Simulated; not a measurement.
CdS (model structure, started from the h-BN type, P6₃/mmc, No. 194, 4 atoms in the cell)

Method: dielectric-dependent PBEsol hybrid (plane waves, PAW).

Run with plane-wave cutoff 460 eV, 6×6×4 k mesh (along the axes of the cell as run), Fermi–Dirac smearing 0.01 eV, scalar-relativistic PAW data made under PBE.

Cell (relaxed with PBE-D3(BJ)):

Space group P6₃/mmc (No. 194); a = b = 4.388 Å, c = 5.728 Å, α = β = 90.00°, γ = 120.00°

```
atom  site  symmetry       x       y       z
----  ----  --------  ------  ------  ------
Cd      2c      -6m2  0.3333  0.6667  0.2500
S       2d      -6m2  0.6667  0.3333  0.2500
```

```
Quantity                                                          Result
-------------------------------------------  ---------------------------
band gap                                     1.88 eV (on the SCF k mesh)
smallest direct gap on the k points sampled                      2.15 eV
```

Note: the relaxation could raise the start's symmetry but not lower it, so the cell can be a saddle point; cell and atoms aren't relaxed at this level (pressure -1.3 GPa).

Spin–orbit coupling is not included.

The computed numbers hold no vibrational or temperature effects.

A model structure was made by putting elements into a prototype or built by hand; it is no filed structure, need not be a known phase, and can be a saddle point held by its symmetry.
